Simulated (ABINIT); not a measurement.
Input and output of a self-consistent single point for Hf2HC (R-3m, 4 atoms in the cell) (ABINIT).

Method of the run: PBEsol, norm-conserving pseudopotentials (PseudoDojo nc-sr-04 PBEsol standard) (plane waves; ABINIT 10.0.3).

The change in words: lattice scaled by 0.98. Reference geometry:
```xyz
4
Lattice="1.6456 0.9501 5.1784 -1.6456 0.9501 5.1784 0.0000 -1.9002 5.1784" Properties=species:S:1:pos:R:3 pbc="T T T"
Hf     0.0000     0.0000    11.7360
Hf     0.0000     0.0000     3.7992
H      0.0000     0.0000     0.0000
C      0.0000     0.0000     7.7676
```

Reference input (self-consistent single point, DFT, PBEsol, plane waves, norm-conserving pseudopotentials (PseudoDojo nc-sr-04 PBEsol standard)): pseudos = [Hf.upf, H.upf, C.upf]; ecut = 1116 eV; occopt = 7; tsmear = 0.1 eV; ngkpt = 11 11 11; nshiftk = 1; shiftk = 0 0 0; potentials = PseudoDojo nc-sr-04 PBEsol standard; nband = 21; kptopt = 1; nstep = 80; tolvrs = 1e-10. This run's input differs from it in these lines:

```diff
@@ -5,5 +5,5 @@
 rprim
-         3.1098184841    1.7954550390    9.7857822384
-        -3.1098184841    1.7954550390    9.7857822384
-         0.0000000000   -3.5909085777    9.7857825137
+         3.0476219217    1.7595463372    9.5900669914
+        -3.0476219217    1.7595463372    9.5900669914
+        -0.0000000000   -3.5190896735    9.5900675420
 natom 4
```

Output (repeated stretches shortened):

```
--- !BeginCycle
solver: {iscf: 7, nstep: 80, nline: 4, wfoptalg: 0, }
tolerances: {tolvrs: 1.00E-10, }
...

     iter   Etot(hartree)      deltaE(h)  residm     vres2
 ETOT  1  -119.11515235533    -1.191E+02 1.109E-01 8.654E+03
 ETOT  2  -119.19418971304    -7.904E-02 5.534E-02 6.016E+03
 ETOT  3  -119.44504764905    -2.509E-01 1.214E-02 7.013E+01
 ETOT  4  -119.44754872012    -2.501E-03 8.736E-03 5.428E+00
 ETOT  5  -119.44772380484    -1.751E-04 1.655E-02 4.280E-02
 ETOT  6  -119.44772608285    -2.278E-06 7.408E-03 3.031E-04
 ETOT  7  -119.44772609602    -1.318E-08 3.895E-03 8.149E-06
 ETOT  8  -119.44772609661    -5.870E-10 1.442E-03 5.896E-07
 ETOT  9  -119.44772609662    -1.319E-11 8.043E-04 8.514E-09
 ETOT 10  -119.44772609663    -1.421E-12 9.381E-04 9.831E-11
 At SCF step   10       vres2   =  9.83E-11 < tolvrs=  1.00E-10 =>converged.

 Cartesian components of stress tensor (hartree/bohr^3)
  sigma(1 1)= -3.53559821E-04  sigma(3 2)=  2.86000390E-13
  sigma(2 2)= -3.53559822E-04  sigma(3 1)=  0.00000000E+00
  sigma(3 3)= -3.51013632E-04  sigma(2 1)=  0.00000000E+00

 ----iterations are completed or convergence reached----

 reduced coordinates (array xred) for    4 atoms
       0.755447000000      0.755447000000      0.755447000000
       0.244553000000      0.244553000000      0.244553000000
       0.000000000000      0.000000000000      0.000000000000
       0.500000000000      0.500000000000      0.500000000000
 cartesian forces (eV/Angstrom) at end:
    1     -0.00000000000000    -0.00000006229915    -0.59726573466301
   [... lines left out ...]
 Fermi (or HOMO) energy (eV) =  11.86004   Average Vxc (eV)= -12.80262
   [... lines left out ...]
total_energy        : -1.19447726096626E+02
total_energy_eV     : -3.25033792601944E+03
band_energy         : -1.18033645691601E+01
...

-Cartesian components of stress tensor (GPa)         [Pressure=  1.0377E+01 GPa]
- sigma(1 1)= -1.04020873E+01  sigma(3 2)=  8.41442057E-09
- sigma(2 2)= -1.04020873E+01  sigma(3 1)=  0.00000000E+00
- sigma(3 3)= -1.03271759E+01  sigma(2 1)=  0.00000000E+00

 Calculation completed.
```

The run converged in 10 iterations. Against the reference run the free energy rises by 16.1 meV/atom, the pressure goes from -2.58 to 10.38 GPa and the largest force goes from 0.058 to 0.597 eV/Å.

The starting cell comes from a database of computed structures (which also holds hypothetical and non-ambient phases and stackings), without a prior relaxation at this level. For this run, on top of that: lattice scaled by 0.98. With a pressure of about 10 GPa the cell is away from its equilibrium volume at this level.

Cost on one core of a shared machine: roughly 8 min.
